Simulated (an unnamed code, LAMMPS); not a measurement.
Si well of 9 atomic layers along [001] in random Si0.5Ge0.5, interfaces graded over 8 layers

Cell 16.85 × 16.85 × 49.91 Å, Si413Ge235, 648 atoms. Prepared with Tersoff's 1989 multicomponent potential (SiCGe.tersoff) (LAMMPS): minimisation of the atomic positions in a fixed cell, which this potential would shrink (pressure -3.5 GPa). 

That structure was relaxed on in the same fixed cell with PBE, support functions at accuracy medium on the grid of 370 eV (unnamed code). Basis: localised support functions (accuracy medium) on a full density matrix. k-points: zone centre alone; occupations: Fermi-Dirac, 0.010 eV; spin polarisation not allowed. Spin-orbit coupling is left out.

### Question
What does DFT change in the classical structure?

### Answer
The energy falls by 0.5 meV an atom over 3 steps; atoms move by 0.014 Å root mean square, 0.03 Å at most.
| quantity | classical minimum | after DFT steps |
|---|---|---|
| 4-fold atoms (%) | 100.0 | 100.0 |
| spread of bond angles (°) | 1.1 | 1.3 |
